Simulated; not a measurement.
A bare Au wire along [110], 7 atoms a period, off equilibrium:

```yaml
crystal:
  lattice:
    - [17.00000, 0.00000, 0.00000]
    - [0.00000, 15.50000, 0.00000]
    - [0.00000, 0.00000, 2.94156]
  atoms:
    - { symbol: Au, position: [0.32697, 0.50000, 0.00000] }
    - { symbol: Au, position: [0.41348, 0.36581, 0.50000] }
    - { symbol: Au, position: [0.41348, 0.63419, 0.50000] }
    - { symbol: Au, position: [0.50000, 0.50000, 0.00000] }
    - { symbol: Au, position: [0.58652, 0.36581, 0.50000] }
    - { symbol: Au, position: [0.58652, 0.63419, 0.50000] }
    - { symbol: Au, position: [0.67303, 0.50000, 0.00000] }
```

Computed with PBE (plane waves to 420 eV, PAW). Mesh 1×1×22. No spin polarisation. One-dimensional cell, images about 11 Å apart. An idealised model, cut from the bulk lattice. Values not marked SOC lack spin–orbit coupling. Fermi–Dirac width 0.05 eV.

What forces act on the atoms (eV/Å, in the order given)?


```json
[
 {"atom": "Au1", "Fx": "0.440", "Fy": "0.000", "Fz": "0.000"},
 {"atom": "Au2", "Fx": "0.160", "Fy": "0.501", "Fz": "0.000"},
 {"atom": "Au3", "Fx": "0.160", "Fy": "-0.501", "Fz": "0.000"},
 {"atom": "Au4", "Fx": "0.000", "Fy": "0.000", "Fz": "0.000"},
 {"atom": "Au5", "Fx": "-0.160", "Fy": "0.501", "Fz": "0.000"},
 {"atom": "Au6", "Fx": "-0.160", "Fy": "-0.501", "Fz": "0.000"},
 {"atom": "Au7", "Fx": "-0.440", "Fy": "0.000", "Fz": "0.000"}
]
```
